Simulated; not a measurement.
Start from BN in the wurtzite structure (space group P6_3mc, No. 186; a = 2.555 Å, c = 4.225 Å). Axes: x lies along a and z along c of the hexagonal cell.

Method: PBE, no spin-orbit coupling.

It is then changed as follows: uniaxial strain ε_xx = −3.00 %, all other strain components held at zero; the atoms relax in the strained cell.

Task: Predict the stress tensor and what it implies for the stiffness.

Result: Stress of the strained cell less that of the base (GPa, compression positive):
```
  30.50    0.00    0.00
   0.00    4.14    0.00
   0.00    0.00    1.77
```

Then −Δσ_ii/ε with ε = -0.0300 gives secant stiffness values (nonlinear terms included at this strain): C11 ≈ 1020 GPa, C12 ≈ 138 GPa and C13 ≈ 59 GPa.

As a check, the harmonic strain energy −½ V₀ Δσ:ε is 17 meV/atom; the computed energy rise is 17 meV/atom.

Stability against distortions was not tested.
